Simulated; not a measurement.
SnO2: response to strain

Take SnO2 in the rutile structure (space group P4_2/mnm, No. 136) as the base.

```yaml
crystal:
  lattice:
    - [4.82763, 0.00000, 0.00000]
    - [0.00000, 4.82763, 0.00000]
    - [0.00000, 0.00000, 3.23793]
  atoms:
    - { symbol: Sn, position: [0.50000, 0.50000, 0.50000] }
    - { symbol: Sn, position: [0.00000, 0.00000, 0.00000] }
    - { symbol: O, position: [0.30660, 0.30660, 0.00000] }
    - { symbol: O, position: [0.69340, 0.69340, 0.00000] }
    - { symbol: O, position: [0.80660, 0.19340, 0.50000] }
    - { symbol: O, position: [0.19340, 0.80660, 0.50000] }
```

Cartesian axes are those of the cell as printed.

Strains are applied to the cell and any free atomic positions relax; under biaxial strain the out-of-plane vector relaxes too; under stress the whole cell relaxes.

Computed with Kohn–Sham DFT with the PBE functional, run with PAW and 420 eV plane waves, no SOC, earlier PAW set.

Notes on the quantities. energy relative to the base: free energy F.

```json
[
 {"case": "base", "energy relative to the base": "0 meV/atom", "volume per atom": "12.58 Å³", "band gap": "0.68 eV", "electron mass": "0.16 mₑ along c, 0.17 mₑ across (at Γ)", "space group": "P4_2/mnm (No. 136)"},
 {"case": "biaxial strain −4.06 %, plane normal [001], relaxed out of plane", "energy relative to the base": "–", "volume per atom": "11.95 Å³", "band gap": "1.05 eV", "electron mass": "0.17 mₑ (at Γ)", "space group": "P4_2/mnm (No. 136)"},
 {"case": "isotropic strain +0.67 %", "energy relative to the base": "+2.7 meV/atom", "volume per atom": "12.83 Å³", "band gap": "0.48 eV", "electron mass": "–", "space group": "P4_2/mnm (No. 136)"},
 {"case": "uniaxial strain ε_xx = +1.63 %", "energy relative to the base": "(withheld)", "volume per atom": "12.78 Å³", "band gap": "0.56 eV", "electron mass": "0.15 mₑ along z, 0.16 mₑ across (at Γ)", "space group": "Pnnm (No. 58)"},
 {"case": "uniaxial strain ε_yy = +1.40 %", "energy relative to the base": "+1.6 meV/atom", "volume per atom": "12.75 Å³", "band gap": "0.57 eV", "electron mass": "0.15 mₑ along z, 0.16 mₑ across (at Γ)", "space group": "Pnnm (No. 58)"},
 {"case": "uniaxial stress, 2 GPa compression along x", "energy relative to the base": "(withheld)", "volume per atom": "12.51 Å³", "band gap": "0.73 eV", "electron mass": "0.16 mₑ along z, 0.17 mₑ across (at Γ)", "space group": "Pnnm (No. 58)"},
 {"case": "uniaxial stress, 1 GPa compression along x", "energy relative to the base": "+0.4 meV/atom", "volume per atom": "12.54 Å³", "band gap": "0.70 eV", "electron mass": "0.16 mₑ along z, 0.17 mₑ across (at Γ)", "space group": "Pnnm (No. 58)"}
]
```

Task: What belongs in the blanks?

Result: 
- uniaxial strain ε_xx = +1.63 %, energy relative to the base: +2.1 meV/atom
- uniaxial stress, 2 GPa compression along x, energy relative to the base: +1.4 meV/atom

Masses are band curvatures over ±0.01 Å⁻¹ around the edge. Stability under load was not tested beyond the relaxation. The base started in Pnnm and relaxed to P4_2/mnm at this level.
